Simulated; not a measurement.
The starting structures come from a database of crystals and need not be the phases stable at ambient conditions.

Tunnelling through a barrier is set by its complex band structure: the current falls as exp(−2κd) with the smallest κ.

Here is the system:

```
CELL_PARAMETERS angstrom
      4.22191     0.00000     0.00000
      0.00000     4.23184     0.00000
      0.00000     2.11592     5.78852
ATOMIC_POSITIONS crystal
  Sn 0.75000 0.12262 0.75475
  Sn 0.25000 0.87738 0.24525
  Se 0.75000 0.35858 0.28283
  Se 0.25000 0.64142 0.71717
```

The cell was relaxed by PBE-D3(BJ); by r2SCAN it stands under a pressure of 1.2 GPa.

Transport runs along the normal of the first two printed cell vectors.

No gap correction and no spin-orbit coupling; mid-gap is the computed energy nearest the middle.

### Question
Estimate the band gap and the smallest decay constant κ at mid-gap that r2SCAN returns for this system.

### Answer
Gap 0.46 eV on a 8×8×8 mesh; κ = 0.060 1/Å, at the zone centre.
